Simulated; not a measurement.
Substrate model: cubic HfO2(111), 2x2 cell, 3 O-Hf-O trilayers, lowest trilayer fixed; cell 7.2 x 7.2 Å at 60°; three cation sites carry F and three O sites H, as after HF; about 8 Å thick over the host's atoms, 12 atoms held. Method: PBE-D3(BJ) (plane waves to 420 eV, PAW). Sampling: 2x2x1 k points. The slab states were run without spin polarisation. No spin-orbit coupling. No Hubbard U. Slab thickness, cell and mesh are as stated and are not converged limits. No zero-point or entropy terms are included. Each state was relaxed from one prepared geometry.

One WCl6 a cell is brought to cubic HfO2(111) with three F and three H. Relaxed result near the molecule:

```
atom     x (Å)  y (Å)   z (Å)
------  ------  -----  ------
F(36)   -0.235  6.461   9.832
H(39)    1.831  6.931   9.728
H(40)    3.267  4.358   9.738
H(41)    0.221  4.266   9.664
W(a0)    3.428  4.843  13.525
Cl(a1)   3.502  2.737  12.658
Cl(a2)   3.265  6.993  14.360
Cl(a3)   5.273  5.464  12.329
Cl(a4)   1.494  4.302  14.670
Cl(a5)   4.726  4.217  15.305
Cl(a6)   2.072  5.507  11.722
```

Task: What is the adsorption energy against the free WCl6 and the slab before, and how much of it is dispersion?

Result: -0.83 eV (negative: bound); the D3 term gives -0.78 eV of it. Its closest contacts to the rest of the cell: Cl(a6)...H(39) 2.46 Å, Cl(a6)...H(40) 2.59 Å, Cl(a6)...H(41) 3.03 Å.

The cubic phase is not the stable one at low temperature (that is monoclinic); the slab is cut from it, its cell and bottom layer are held, and the free layers may rumple.
